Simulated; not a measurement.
## (GaP)n/(GaAs)m (110) superlattices, zinc blende type

Atoms and period relaxed at a fixed in-plane lattice; gaps on the mesh and listed points. Materials are held in the type named, stable or not.

These are PBE (plane waves to 420 eV, PAW) values and carry that method's errors. Spin–orbit coupling is left out; PBE gaps are too small against experiment.

| n/m | in-plane lattice | period (Å) | PBE gap (eV) |
|---|---|---|---|
| (1) 2/10 | GaAs | 24.13 | 0.26 |
| (2) 7/7 | GaAs | 27.61 | 0.41 |
| (3) 8/2 | GaAs | 19.36 | 0.61 |
| (4) 5/1 | GaP | 11.81 | 1.30 |
| (5) 6/4 | GaP | 20.00 | 0.81 |
| (6) 6/6 | GaP | 24.17 | 0.68 |
| (7) 7/7 | GaP | 28.19 | 0.66 |
| (8) 11/3 | GaP | 27.66 | 0.98 |
